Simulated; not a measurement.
The program is run on Be₅Au (F-43m, 6 atoms in the cell), and the run fails. The aim is a self-consistent single point with DFT, RPBE, plane waves, default PAW files made with PBE.

Cell that was meant: a = 4.3599 Å, b = 4.3599 Å, c = 4.3599 Å, α = 60.00°, β = 60.00°, γ = 60.00°.

Part of the input:

Input:
```yaml
    - [3.082948, 0.000000, 3.082948]
    - [3.082948, 3.082948, 0.000000]
  atoms:
    - { symbol: Be, position_ang: [0.625000, 0.625000, 0.625000] }
    - { symbol: Be, position_ang: [0.125001, 0.625000, 0.625000] }
    - { symbol: Be, position_ang: [0.625000, 0.625000, 0.125001] }
    - { symbol: Be, position_ang: [0.625000, 0.125001, 0.625000] }
    - { symbol: Au, position_ang: [0.000000, 0.000000, 0.000000] }
    - { symbol: Be, position_ang: [0.250002, 0.250002, 0.250002] }
basis:
  ecutwfc: 420.0
kpoints:
```

The program printed (abridged):

```
SCF iter   1: F=—  HF=-32881.677198 eV  |F-HF|=—  |Δ(HF+E_count)|=         —  Δρ=6.38e0  dr2=2.29e4  ethr=1.77e-3  ⟨swp⟩=37.8  Hψ=101223  notcnv=0  defer=573
all-band conjugate gradients solve this SCF's bands
preconditioner: auto → LDOS
SCF iter   2: F=—  HF=-13580.838905 eV  |F-HF|=—  |Δ(HF+E_count)|=    1.93e4  S|Δr|=    0.00e0  Δρ=3.41e0  dr2=1.38e3  ethr=1.77e-3  ⟨swp⟩=26.7  Hψ=91343  notcnv=0  defer=523
   [... lines left out ...]
SCF iter  11: F=—  HF=-12484.309280 eV  |F-HF|=—  |Δ(HF+E_count)|=   2.09e-6  S|Δr|=    0.00e0  Δρ=1.58e-4  dr2=1.41e-5  ethr=8.01e-7  ⟨swp⟩=3.2  Hψ=7746  notcnv=0  defer=240
SCF iter  12: F=—  HF=-12484.309264 eV  |F-HF|=—  |Δ(HF+E_count)|=   1.63e-5  S|Δr|=    0.00e0  Δρ=4.12e-5  dr2=9.98e-7  ethr=4.87e-8  ⟨swp⟩=3.2  Hψ=8211  notcnv=0  defer=239
SCF iter  13: F=-12484.309265 eV  HF=-12484.309265 eV  |F-HF|=2.13e-8  |Δ(HF+E_count)|=   1.05e-6  S|Δr|=    0.00e0  Δρ=6.55e-6  dr2=1.97e-8  ethr=3.45e-10  ⟨swp⟩=28.2  Hψ=61543  notcnv=0
Error: refused after 13 iterations: one_centre_occupation = 2.31e0 (threshold 2.00e0); read on the Be atom at site 5 (counted from 0), in its partial waves of l = 1. The loop had accepted its state. The figure is how many electrons the atom's PAW partial-wave expansion lays in one spin orbital inside its sphere. Of a state that the partial waves describe, at an atom whose sphere does not reach far into another's, it is at most what a level can hold: about one, and more with the corrected tetrahedra; the threshold leaves room over one. Most likely the run has filled a ghost state, a level that the dataset's projectors bind and the atom lacks (a dataset that is sound under one [...]
```

Problem. What is wrong, and how is it fixed?

Solution. The fault is this: fractional positions typed under position_ang. Numbers meant as fractions of the cell vectors were read as lengths, or the reverse, so the atoms sit in the wrong places. To fix it, make label and numbers agree, by changing either. The run ended without a result after 13 iterations.

The sound input it was made from differs as follows (other fixes are possible):
```diff
-    - { symbol: Be, position_ang: [0.625000, 0.625000, 0.625000] }
-    - { symbol: Be, position_ang: [0.125001, 0.625000, 0.625000] }
-    - { symbol: Be, position_ang: [0.625000, 0.625000, 0.125001] }
-    - { symbol: Be, position_ang: [0.625000, 0.125001, 0.625000] }
+    - { symbol: Be, position_ang: [3.853685, 3.853685, 3.853685] }
+    - { symbol: Be, position_ang: [3.853685, 2.312211, 2.312211] }
+    - { symbol: Be, position_ang: [2.312211, 2.312211, 3.853685] }
+    - { symbol: Be, position_ang: [2.312211, 3.853685, 2.312211] }
-    - { symbol: Be, position_ang: [0.250002, 0.250002, 0.250002] }
+    - { symbol: Be, position_ang: [1.541474, 1.541474, 1.541474] }
```

With that input, the run converged in 5 iterations: free energy E − TS (on the zero of these files) -13632.3777 eV; Fermi level (on the code's own zero) 12.26 eV; pressure -0.44 GPa; largest force (vector length) 0.069 eV/Å (DFT, RPBE, plane waves, default PAW files made with PBE).

On the sound input: the starting cell comes from a database of published, mostly measured structures (it also holds non-ambient and calculated ones), without a prior relaxation at this level. Its lattice was rescaled by a random factor within 2.5 % of one. Spin-orbit coupling is off. The program's pressure includes its estimate of the finite-basis (Pulay) stress.
